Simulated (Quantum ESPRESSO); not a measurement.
Input and output of a self-consistent single point for WS2 (P-3m1, 6 atoms in the cell) (Quantum ESPRESSO).

Level of theory: PBEsol, PseudoDojo standard norm-conserving (PBESOL) pseudopotentials (plane waves; Quantum ESPRESSO).

```
WS2
1.0
    3.18321     0.00000     0.00000
   -1.59160     2.75674     0.00000
    0.00000     0.00000    23.66876
W S
2 4
Cartesian
  0.00000   1.83783  15.08457
  1.59161   0.91891   8.58419
  0.00000   1.83783   7.02536
  1.59161   0.91891  16.64340
  1.59161   0.91891  13.52528
  0.00000   1.83783  10.14348
```

Reference input (self-consistent single point, DFT, PBEsol, plane waves, PseudoDojo standard norm-conserving (PBESOL) pseudopotentials): ecutwfc = 75 Ry; occupations = smearing; smearing = fermi-dirac; degauss = 0.00147 Ry; potentials = {W: W.upf, S: S.upf}; K_POINTS = automatic 6 6 1 0 0 0; conv_thr = 1e-09 Ry. This run's input differs from it in these lines:

```diff
@@ -14,3 +14,3 @@
     ntyp = 2,
-    ecutwfc = 75,
+    ecutwfc = 45,
     occupations = 'smearing',
```

Output, abridged:

```
     Self-consistent Calculation

     iteration #  1     ecut=    45.00 Ry     beta= 0.70

     Threshold (ethr) on eigenvalues was too large:
     Diagonalizing with lowered threshold

     negative rho (up, down):  5.110E-05 0.000E+00

     total energy              =    -391.77143949 Ry
     estimated scf accuracy    <       0.17764523 Ry

     iteration #  2     ecut=    45.00 Ry     beta= 0.70

     negative rho (up, down):  2.406E-05 0.000E+00

     total energy              =    -391.79010152 Ry
     estimated scf accuracy    <       0.10267008 Ry

     iteration #  3     ecut=    45.00 Ry     beta= 0.70

     negative rho (up, down):  1.261E-05 0.000E+00

     total energy              =    -391.80769888 Ry
     estimated scf accuracy    <       0.10463215 Ry

   [... 10 blocks of this kind left out ...]

     iteration # 14     ecut=    45.00 Ry     beta= 0.70

     total energy              =    -391.82438288 Ry
     estimated scf accuracy    <       0.00000002 Ry

     iteration # 15     ecut=    45.00 Ry     beta= 0.70
     End of self-consistent calculation

     the Fermi energy is     4.0016 ev

!    total energy              =    -391.82438288 Ry
     estimated scf accuracy    <          2.3E-10 Ry
     smearing contrib. (-TS)   =      -0.00000000 Ry
     internal energy E=F+TS    =    -391.82438288 Ry

     convergence has been achieved in  15 iterations

     Forces acting on atoms (cartesian axes, Ry/au):

     atom    1 type  1   force =    -0.00000000   -0.00000000    0.00007590
     atom    2 type  1   force =    -0.00000000   -0.00000000   -0.00007590
     atom    3 type  2   force =     0.00000000    0.00000000    0.00382585
     atom    4 type  2   force =     0.00000000   -0.00000000   -0.00382585
     atom    5 type  2   force =     0.00000000    0.00000000    0.00295613
     atom    6 type  2   force =     0.00000000    0.00000000   -0.00295613

     Total force =     0.006838     Total SCF correction =     0.000111

          total   stress  (Ry/bohr**3)                   (kbar)     P=      -35.35
  -0.00027152  -0.00000000   0.00000000          -39.94       -0.00        0.00
  -0.00000000  -0.00027152   0.00000000           -0.00      -39.94        0.00
   0.00000000   0.00000000  -0.00017797            0.00        0.00      -26.18

   JOB DONE.
```

The run converged in 15 iterations. Against the reference run the free energy goes up by 71.6 meV/atom, the pressure goes from -1.50 to -3.54 GPa, the largest force goes from 0.106 to 0.098 eV/Å and the gap on the mesh hardly changes (1.451 to 1.450 eV).

The cell holds a bilayer of WS2 with vacuum along c, not the bulk crystal, so the pressure is an average over a volume that includes the vacuum. The starting cell comes from a database of computed structures (which also holds hypothetical and non-ambient phases and stackings), without a prior relaxation at this level. Spin-orbit coupling is off. At the lowered cutoff the pressure carries the error of an incomplete plane-wave basis.

Cost on one core of a shared machine: roughly 60 s.
